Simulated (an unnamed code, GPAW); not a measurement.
A GPAW input for a self-consistent single point of Tl₃Cu (I4/mmm, 4 atoms in the cell) (DFT PBEsol, plane waves, GPAW PAW datasets PBEsol (made by gpaw-setup)):

```python
from ase import Atoms
from ase.units import GPa
from gpaw import GPAW

atoms = Atoms(['Tl', 'Tl', 'Tl', 'Cu'],
              cell=[[-2.286070, 2.286070, 4.986305],
                    [2.286070, -2.286070, 4.986305],
                    [2.286070, 2.286070, -4.986305]],
              scaled_positions=[[0.750000, 0.250000, 0.500000],
                                [0.250000, 0.750000, 0.500000],
                                [0.500000, 0.500000, 0.000000],
                                [0.000000, 0.000000, 0.000000]],
              pbc=True)

calc = GPAW(mode={'name': 'pw', 'ecut': 850},
            xc='PBEsol',
            kpts=(7, 7, 7),
            occupations={'name': 'fermi-dirac', 'width': 0.136},
            nbands=-10,
            convergence={'density': 1e-05},
            symmetry={'symmorphic': False, 'tolerance': 0.0005},
            maxiter=120)

atoms.calc = calc

energy = atoms.get_potential_energy()
print('Energy (eV):', round(energy, 6))
forces = atoms.get_forces()
print('Forces (eV/Ang):')
print(forces.round(5))
stress = atoms.get_stress()
print('Stress (GPa, Voigt):', (stress / GPa).round(4))
```

Task: Give the unnamed-code input for the same structure, mesh, smearing and functional.

Result: This is the input that was run; spellings and numerical settings could be chosen otherwise.

Unnamed-code input:
```yaml
crystal:
  lattice:
    - [-2.286070, 2.286070, 4.986305]
    - [2.286070, -2.286070, 4.986305]
    - [2.286070, 2.286070, -4.986305]
  atoms:
    - { symbol: Tl, position: [0.750000, 0.250000, 0.500000] }
    - { symbol: Tl, position: [0.250000, 0.750000, 0.500000] }
    - { symbol: Tl, position: [0.500000, 0.500000, 0.000000] }
    - { symbol: Cu, position: [0.000000, 0.000000, 0.000000] }
kpoints:
  mp_grid: { grid: [7, 7, 7] }
hamiltonian:
  xc: pbesol
  pseudopotentials: { paw: { folder: ./paw }, kind: paw }
scf:
  occupations: { method: fermi_dirac, width: 0.136 }
output:
  forces: true
  eigenvalues: true
  stress: true
```

Basis settings and potentials, where a program has them, do not carry over. This input uses DFT, PBEsol, plane waves, PAW files made with PBE. Both were run: pressure -3.36 GPa in GPAW and -3.00 in the unnamed code. The unnamed code's pressure is the one without its finite-basis correction.

On GPAW: the starting cell comes from a database of computed structures (which also holds hypothetical and non-ambient phases and stackings), without a prior relaxation at this level. Spin polarisation is off. With a pressure of about -3 GPa the cell is away from its equilibrium volume at this level.

On the unnamed code: the starting cell comes from a database of computed structures (which also holds hypothetical and non-ambient phases and stackings), without a prior relaxation at this level. Spin polarisation is off.
